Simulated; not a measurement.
The slab is alpha-Al2O3(0001), fully hydroxylated, (sqrt3 x sqrt3)R30 cell, 3 oxygen layers, lowest OH layer fixed; cell 8.3 x 8.3 Å at 120°; about 4 Å thick over its heavy atoms, 18 atoms held. All values below come from PBE-D3(BJ) (plane waves to 420 eV, PAW). Sampling: 1x1x1 k points. The slab states were run without spin polarisation. Results hold for this slab, coverage and mesh. Energies are static: no zero-point or thermal part. Relaxed states are local minima reached from one prepared geometry each.

One HF a cell is brought to alpha-Al2O3(0001). Relaxed result near the molecule:

```csv
atom,x (Å),y (Å),z (Å)
O(0),-6.414,5.438,6.180
O(3),-3.896,4.311,6.356
O(7),-4.030,1.287,6.171
O(8),-6.445,2.808,6.136
Al(10),-4.808,5.568,5.302
H(48),-6.296,5.145,7.098
H(51),-3.313,4.878,6.895
H(55),-4.548,2.109,6.173
H(56),-6.465,2.950,7.095
F(a0),-5.317,3.822,8.316
H(a1),-4.701,3.904,7.521
```

**Question.** What is the adsorption energy against the free HF and the slab before, and how much of it is dispersion?

**Answer.** -0.61 eV (negative: bound); the D3 term gives -0.14 eV of it. Hydrogen-bond contacts: H(a1)...O(3) 1.47 Å, F(a0)...H(56) 1.89 Å, F(a0)...H(48) 2.05 Å.
